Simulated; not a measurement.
# hcp Zr (0 0 1) on silicon (0 0 1) (film strained to the substrate, started from cuts of the bulks and a machine-learned relaxation; slabs Si36 and Zr20, which can lie off the formulas)

A periodic stack without vacuum, hcp Zr (0 0 1) on silicon (0 0 1) (film strained to the substrate, started from cuts of the bulks and a machine-learned relaxation; slabs Si36 and Zr20, which can lie off the formulas): substrate slab Si36, film Zr20, surface cells [[0, -1], [3, 1]] and [[1, -1], [3, 2]], film strained by -2.3 and +1.5 %, outermost planes Si/Si and Zr/Zr as cut, which need not be the usual terminations and can put a slab off its formula.

The start was prepared with a machine-learned potential, and the result is one local minimum, with the in-plane cell held and forces under 0.04 eV/Å; the film can end far from its bulk form.

The numbers are results of PBE (plane waves to 420 eV, PAW), not measurements. No spin–orbit coupling; the runs are not spin-polarised; PBE gaps are too small against experiment. Its k-point mesh 5×3×1, Fermi–Dirac width 0.05 eV.

* **interface area**: 44.9 Å²
* **period**: 25.82 Å
* **heights between the nearest atoms of the two slabs at the two interfaces**: -0.68 and -0.85 Å
* **Si–Zr contacts across the interfaces within 1.22 times the sum of covalent radii**: 54, mean 2.86 Å
* **hole barrier (PBE)**: 0.36 eV
* **electron barrier (PBE)**: 0.25 eV

```yaml
crystal:
  lattice:
    - [5.46947, 0.00018, -0.08518]
    - [2.73575, 8.20475, 0.03370]
    - [2.28210, 2.05107, 25.81032]
  atoms:
    - { symbol: Si, position: [0.92645, 0.94558, 0.09788] }
    - { symbol: Si, position: [0.22648, 0.34923, 0.06313] }
    - { symbol: Si, position: [0.63107, 0.60804, 0.07236] }
    - { symbol: Si, position: [0.26154, 0.18999, 0.99406] }
    - { symbol: Si, position: [0.39279, 0.52694, 0.00283] }
    - { symbol: Si, position: [0.75653, 0.83998, 0.03352] }
    - { symbol: Si, position: [0.43252, 0.93655, 0.18217] }
    - { symbol: Si, position: [0.76205, 0.26549, 0.18684] }
    - { symbol: Si, position: [0.10424, 0.59659, 0.18593] }
    - { symbol: Si, position: [0.57207, 0.14116, 0.13129] }
    - { symbol: Si, position: [0.93674, 0.44741, 0.13347] }
    - { symbol: Si, position: [0.30001, 0.76532, 0.13151] }
    - { symbol: Si, position: [0.91071, 0.90235, 0.29085] }
    - { symbol: Si, position: [0.24191, 0.23321, 0.29163] }
    - { symbol: Si, position: [0.57889, 0.57446, 0.29049] }
    - { symbol: Si, position: [0.08935, 0.08089, 0.23762] }
    - { symbol: Si, position: [0.42137, 0.41698, 0.24022] }
    - { symbol: Si, position: [0.75430, 0.75616, 0.23642] }
    - { symbol: Si, position: [0.39014, 0.87224, 0.39639] }
    - { symbol: Si, position: [0.71309, 0.21136, 0.39647] }
    - { symbol: Si, position: [0.06458, 0.53765, 0.39772] }
    - { symbol: Si, position: [0.56891, 0.05332, 0.34395] }
    - { symbol: Si, position: [0.89743, 0.39112, 0.34410] }
    - { symbol: Si, position: [0.23310, 0.72171, 0.34377] }
    - { symbol: Si, position: [0.86134, 0.85944, 0.49414] }
    - { symbol: Si, position: [0.14687, 0.19353, 0.50802] }
    - { symbol: Si, position: [0.55523, 0.49612, 0.50597] }
    - { symbol: Si, position: [0.05019, 0.03792, 0.44651] }
    - { symbol: Si, position: [0.37412, 0.35199, 0.45396] }
    - { symbol: Si, position: [0.71118, 0.68626, 0.44926] }
    - { symbol: Si, position: [0.37535, 0.80293, 0.59522] }
    - { symbol: Si, position: [0.62331, 0.17815, 0.63502] }
    - { symbol: Si, position: [0.70656, 0.58707, 0.64004] }
    - { symbol: Si, position: [0.52070, 0.01823, 0.54374] }
    - { symbol: Si, position: [0.80437, 0.37515, 0.58272] }
    - { symbol: Si, position: [0.18539, 0.67600, 0.54149] }
    - { symbol: Zr, position: [0.69103, 0.36101, 0.71743] }
    - { symbol: Zr, position: [0.23602, 0.47117, 0.62651] }
    - { symbol: Zr, position: [0.35104, 0.78854, 0.70089] }
    - { symbol: Zr, position: [0.84880, 0.85169, 0.61371] }
    - { symbol: Zr, position: [0.16640, 0.10903, 0.62197] }
    - { symbol: Zr, position: [0.24939, 0.23292, 0.72777] }
    - { symbol: Zr, position: [0.41543, 0.57689, 0.80480] }
    - { symbol: Zr, position: [0.94553, 0.61107, 0.73085] }
    - { symbol: Zr, position: [0.21422, 0.95834, 0.80711] }
    - { symbol: Zr, position: [0.76924, 0.98313, 0.72698] }
    - { symbol: Zr, position: [0.60677, 0.17264, 0.82452] }
    - { symbol: Zr, position: [0.97935, 0.40437, 0.83758] }
    - { symbol: Zr, position: [0.31291, 0.73238, 0.91016] }
    - { symbol: Zr, position: [0.81951, 0.76604, 0.84087] }
    - { symbol: Zr, position: [0.08307, 0.12581, 0.91048] }
    - { symbol: Zr, position: [0.74156, 0.20550, 0.02717] }
    - { symbol: Zr, position: [0.47907, 0.36232, 0.91442] }
    - { symbol: Zr, position: [0.88179, 0.56270, 0.97308] }
    - { symbol: Zr, position: [0.24208, 0.86309, 0.01574] }
    - { symbol: Zr, position: [0.67335, 0.97055, 0.93673] }
```
